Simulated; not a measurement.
NbAgN2 (model structure, from the TaCuN2 type, R-3m, No. 166) was calculated with HSE06 form with 20 % exact exchange (PAW).

Numerical settings: plane-wave cutoff 460 eV, 10×10×10 k mesh, Fermi–Dirac smearing 0.01 eV, no spin polarisation, scalar-relativistic PAW data made under PBE.

Cell (relaxed with PBEsol):

```
AgNbN2
1.0
    1.56044     0.90092     6.22943
   -1.56044     0.90092     6.22943
    0.00000    -1.80184     6.22943
Nb Ag N
1 1 2
Direct
  0.50000   0.50000   0.50000
  0.00000   0.00000   0.00000
  0.11012   0.11012   0.11012
  0.88988   0.88988   0.88988
```

Estimate the band gap, smallest direct gap on the k points sampled and Γ–Γ gap that the calculation returns.


* **band gap**: 1.37 eV
* **smallest direct gap on the k points sampled**: 1.47 eV
* **Γ–Γ gap**: 2.35 eV

Note: the cell keeps the symmetry of its start, so it can be a saddle point; cell and atoms aren't relaxed at this level (largest force 0.44 eV/Å, pressure 3.0 GPa).

Spin–orbit coupling is not included.

The computed numbers hold no vibrational or temperature effects.

It cost very roughly 12 core-minutes of CPU time.

A model structure was made by putting elements into a prototype or built by hand; it is no filed structure, need not be a known phase, and can be a saddle point held by its symmetry.

The program is a quantum-chemistry and plane-wave code.
